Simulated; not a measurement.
Structures of equal composition on the (0001) surface of 4H silicon carbide (Si plane on top): 2x2 C adatom at H3; 2x2 C adatom at T1; 2x2 C adatom at T4. The slabs share one bottom face, and each structure is named by its start. These are constructed structures in small cells; real faces may alloy, dewet or reconstruct in larger ones, and not all known structures of the face are among them. Slabs of about 10 Å with all that they carry, Fermi-Dirac smearing of 0.025 eV. Bottom of the slabs: H caps. Relaxed from the named starts with such symmetry as they have, on meshes of like density; energies extrapolated to zero smearing; no spin-orbit coupling, no U. Spin-polarised runs, if any, are marked in brackets, and their order is one that fits the cell; the others ran without spin. Where a second, spin-polarised start was run, the lower counts.

Host crystal: 4H silicon carbide, with a band gap (PBE, scalar-relativistic without spin-orbit coupling).

All values below come from HSE06, at the PBE geometry (plane waves to 420 eV, PAW).

Problem. Order them by energy per 1x1 cell (lowest first) at the level HSE06, at the PBE geometry.

Solution. 2x2 C adatom at H3 (0.000 eV, gap 1.28 eV on the mesh), 2x2 C adatom at T4 (0.018 eV, gap 1.63 eV on the mesh), 2x2 C adatom at T1 (1.167 eV, gap 0.56 eV on the mesh)
